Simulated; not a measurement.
Results of r²SCAN (plane waves, PAW) for CsCl-type FeAl.

Total energies, extrapolated to zero smearing (they compare only within this program, potentials and cutoff):

bcc Fe is ferromagnetic. FeAl was run without spin polarisation; a ferromagnetic state, which could lie lower at this level, is not included.

```csv
system,energy (eV/atom)
"CsCl-type FeAl, relaxed",-2513.2205
fcc Al,-540.4103
bcc Fe,-4485.8935
```

Q: Work out the enthalpy of formation per atom.

A: ΔH_f ≈ ΔE = -2513.2205 − [1 × (-540.4103) + 1 × (-4485.8935)]/2 = -0.069 eV/atom (0 K, no vibrations). The reference value is -0.260 eV/atom (measured, 298 K, copied from a table, unchecked, no zero-point or thermal correction; as tabulated in Wang et al. (2021), doi:10.1038/s41598-021-94550-5), a difference of +0.191 eV/atom. Part of it may come from treating FeAl as non-magnetic, so it isn't purely the functional's miss.

The PAW data were made under PBE.
